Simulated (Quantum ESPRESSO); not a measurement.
# Short convergence ladders for La₂O₃ (P3m1, 5 atoms in the cell)

```
La2O3
1.0
    3.95970     0.00000     0.00000
   -1.97985     3.42920     0.00000
    0.00000     0.00000     6.16065
La O
2 3
Direct
  0.33333   0.66667   0.25512
  0.66667   0.33333   0.75300
  0.00000   0.00000   0.00000
  0.33333   0.66667   0.64700
  0.66667   0.33333   0.35300
```

Base method: PBE, GBRV 1.5 ultrasoft (PBE) pseudopotentials (plane waves; Quantum ESPRESSO).

Base settings: ecutwfc = 40 Ry; ecutrho = 200 Ry; occupations = smearing; smearing = fd; degauss = 0.0036749 Ry; potentials = {La: la_pbe_v1.uspp.F.UPF, O: o_pbe_v1.2.uspp.F.UPF}; K_POINTS = automatic 3 3 2 0 0 0; conv_thr = 1e-10 Ry.

The count of work is k-points × plane waves × bands × iterations; it is no time. Core times come from one kind of shared machine, to one figure; runs under 30 s give none.

**Shifted k-point meshes**

Only quantities that move along the ladder and can be compared are tabulated.

```tsv
K_POINTS	free energy less the last step's (meV/atom)	pressure (GPa)	largest difference of a force vector from the last step's (eV/Å)	count of work / last	core time / last (rough)
automatic 2 2 1 1 1 1	-82.95	-1.21	0.432	0.0081	–
automatic 3 3 2 1 1 1	-0.18	0.19	0.011	0.024	0.08
automatic 4 4 3 1 1 1	-0.08	0.18	0.001	0.058	0.1
automatic 6 6 3 1 1 1	-0.01	0.18	0.000	0.13	0.2
automatic 7 7 4 1 1 1	0.00	0.18	0.000	0.20	0.3
automatic 8 8 5 1 1 1	0.00	0.18	0.000	0.33	0.4
automatic 10 10 6 1 1 1	0.00	0.18	0.000	0.60	0.7
automatic 12 12 7 1 1 1	0.00	0.18	0.000	1.0	1
```

Coarsest K_POINTS that holds the forces within 0.02 eV/Å of the last step, with all finer ones: automatic 3 3 2 1 1 1, at 0.024 of the last step's count of work and about 0.08 of the last step's time; the step before is off by 0.43 eV/Å.

Coarsest K_POINTS that holds the free energy within 5 meV/atom of the last step, with all finer ones: automatic 3 3 2 1 1 1, at 0.024 of the last step's count of work and about 0.08 of the last step's time; the step before is off by 83 meV/atom.

Coarsest K_POINTS that holds the pressure within 0.2 GPa of the last step, with all finer ones: automatic 3 3 2 1 1 1, at 0.024 of the last step's count of work and about 0.08 of the last step's time; the step before is off by 1.4 GPa.

**The width of Fermi-Dirac smearing**

The mesh stays at the base's, so the ladder's end is converged at best in this setting alone.

Only quantities that move along the ladder and can be compared are tabulated; the gap is left out on so coarse a mesh.

| degauss | free energy less the last step's (meV/atom) | pressure (GPa) | largest difference of a force vector from the last step's (eV/Å) |
|---|---|---|---|
| 0.073499 Ry | -236.82 | 3.82 | 0.105 |
| 0.036749 Ry | -10.77 | 0.43 | 0.032 |
| 0.0147 Ry | -0.01 | 0.12 | 0.000 |
| 0.0073499 Ry | 0.00 | 0.12 | 0.000 |
| 0.00147 Ry | 0.00 | 0.12 | 0.000 |

Widest degauss that holds the forces within 0.01 eV/Å of the last step, with all finer ones: 0.0147 Ry; the step before is off by 0.032 eV/Å.

Widest degauss that holds the free energy within 1 meV/atom of the last step, with all finer ones: 0.0147 Ry; the step before is off by 11 meV/atom.

Widest degauss that holds the pressure within 0.1 GPa of the last step, with all finer ones: 0.0147 Ry; the step before is off by 0.31 GPa.

On the base run: the starting cell has typed, rounded lattice constants, without a prior relaxation at this level. Its lattice was rescaled by up to half a per cent. One atom was moved a little off its site on purpose.
